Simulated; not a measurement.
```xyz
13
Lattice="16.5000 0.0000 0.0000 0.0000 17.0000 0.0000 0.0000 0.0000 4.3026" Properties=species:S:1:pos:R:3 pbc="T T T"
Os     5.6542     8.8938     0.0000
Os     5.6500    10.3980     2.1513
Os     6.9493     6.6505     0.0000
Os     6.7896     8.0537     2.1513
Os     6.9549    11.1466     0.0000
Os     8.2500     5.8946     2.1513
Os     8.2500     8.8969     0.0000
Os     8.2500    10.5833     2.1513
Os     9.5507     6.6505     0.0000
Os     9.7104     8.0537     2.1513
Os     9.5451    11.1466     0.0000
Os    10.8458     8.8938     0.0000
Os    10.8500    10.3980     2.1513
```

Calculation: PBE (plane waves to 420 eV, PAW). Mesh 1×1×14. No spin polarisation, so a magnetic state wasn't tested. It repeats along c; a and b span vacuum. A model structure. It keeps the symmetry and period of its start, so it need not be a minimum against all distortions. Values not marked SOC lack spin–orbit coupling. Buckling under compression is shut out by symmetry and the short period.

Say what this body is, and give its properties.

Bare Os wire along [0001], 13 atoms a period. An idealised model, cut from the bulk lattice.
largest distance between nuclei across the axis: 5.41 Å
energy over the bulk Os: +1934 meV/atom
PBE gap: none (under 0.01 eV)
work function (PBE): 4.72 eV
axial stiffness dF/dε: 132 nN
